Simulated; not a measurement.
Starting structure for a constructed model of the (0001) surface of hcp Re, a pseudomorphic layer of Ru in the host's stacking (bottom of the slab: a bare face, its two planes held).

```yaml
crystal:
  lattice:
    - [2.77572, 0.00000, 0.00000]
    - [-1.38786, 2.40385, 0.00000]
    - [0.00000, 0.00000, 30.00000]
  atoms:
    - { symbol: Re, position: [0.66667, 0.33333, 0.26926] }
    - { symbol: Re, position: [0.33333, 0.66667, 0.34394] }
    - { symbol: Re, position: [0.66667, 0.33333, 0.41863] }
    - { symbol: Re, position: [0.33333, 0.66667, 0.49331] }
    - { symbol: Re, position: [0.66667, 0.33333, 0.56799] }
    - { symbol: Re, position: [0.33333, 0.66667, 0.64268] }
    - { symbol: Ru, position: [0.66667, 0.33333, 0.73074] }
```

Calculation: PBE (plane waves to 420 eV, PAW).

Model: 7-atom slab, 13.8 Å thick at the start, 15x15x1 mesh, Fermi-Dirac 0.1 eV, dipole correction, 2 atoms held, the rest relaxed; symmetry of the start imposed; no spin, no spin-orbit, no U. Held atoms (counted from 1): 1, 2.

### Question
Which atoms move most when this structure relaxes, how far, and what energy is gained?

### Answer
the energy falls by 1.13 eV. It is one candidate, not shown to be the stable structure of the face. Moves over a fifth of the largest (Å, atoms counted from 1):

```csv
atom,Δx,Δy,Δz
Ru7,0.00,0.00,-0.56
```

Path of the relaxation:

| step | E − E_final (eV) | largest force component (eV/Å) |
|---|---|---|
| 1 | 1.128 | 2.232 |
| 2 | 0.425 | 2.229 |
| 3 | 0.076 | 0.919 |
| 4 | 0.002 | 0.160 |
| 5 | 0.000 | 0.038 |
| 6 | 0.000 | 0.004 |
